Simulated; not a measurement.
**Effect of Al → Ga on AlAs**

Start from AlAs in the zinc blende structure (space group F-43m, No. 216; a = 5.678 Å).

It is then changed as follows: Ga takes the place of Al on all its sites, then cell and atoms are relaxed.

Method: r2SCAN, no spin-orbit coupling. k-mesh 10×10×10 (Γ-centred); smearing 0.05 eV (Fermi–Dirac).

| quantity | base | changed | shift |
|---|---|---|---|
| volume per atom | 22.88 Å³ | 22.75 Å³ | -0.13 Å³ |
| density | 3.70 g/cm³ | 5.28 g/cm³ | +1.58 g/cm³ |
| lattice parameter a | 5.678 Å | 5.667 Å | -0.011 Å |
| space group | F-43m (No. 216) | F-43m (No. 216) | – |
| band gap | 1.82 eV | 0.96 eV | -0.855 eV |
| gap character | indirect, Γ → X | direct at Γ | – |
| width of the top valence band | 2.85 eV | 3.40 eV | +0.55 eV |
| electron mass | 0.82 mₑ along k, 0.24 mₑ across (at X) | 0.051 mₑ (at Γ) | – |
| hole mass (degenerate bands, along [100]) | 0.14, 0.48, 0.48 mₑ (at Γ) | 0.050, 0.34, 0.34 mₑ (at Γ) | – |

Final structure:

```xyz
2
Lattice="0.0000 2.8334 2.8334 2.8334 0.0000 2.8334 2.8334 2.8334 0.0000" Properties=species:S:1:pos:R:3 pbc="T T T"
As     4.2501     4.2501     4.2501
Ga     0.0000     0.0000     0.0000
```

Effective masses come from finite differences of ±0.01 Å⁻¹. Along k means along the line from Γ to the band edge. No phonon test of stability was made.
